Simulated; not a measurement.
A periodic cell of Ta (bcc) whose third vector is tilted, so that it holds one planar fault; atoms relaxed along the normal.

```yaml
crystal:
  lattice:
    - [3.32039, 0.00000, 0.00000]
    - [0.00000, 4.69574, 0.00000]
    - [0.41505, 0.58697, 14.08721]
  atoms:
    - { symbol: Ta, position: [0.88578, 0.88578, 0.91376] }
    - { symbol: Ta, position: [0.38578, 0.38578, 0.91376] }
    - { symbol: Ta, position: [0.98922, 0.48922, 0.08624] }
    - { symbol: Ta, position: [0.48922, 0.98922, 0.08624] }
    - { symbol: Ta, position: [0.96857, 0.96857, 0.25145] }
    - { symbol: Ta, position: [0.46857, 0.46857, 0.25145] }
    - { symbol: Ta, position: [0.94791, 0.44791, 0.41674] }
    - { symbol: Ta, position: [0.44791, 0.94791, 0.41674] }
    - { symbol: Ta, position: [0.92709, 0.92709, 0.58326] }
    - { symbol: Ta, position: [0.42709, 0.42709, 0.58326] }
    - { symbol: Ta, position: [0.90643, 0.40643, 0.74855] }
    - { symbol: Ta, position: [0.40643, 0.90643, 0.74855] }
```

k-points: Γ-centred 12×9×3 mesh; occupations: Fermi-Dirac, 0.10 eV; spin polarisation not allowed. No spin-orbit coupling.

Question: By how much is the crystal slipped, and what fault energy does the program with PBE give against the unslipped cell?

Answer: On the {110} plane the upper crystal moved by 3/12 of 1/2<111>, a shift of (0.41, 0.59) Å; the fault energy is 438 mJ/m² at the held height of the stack.
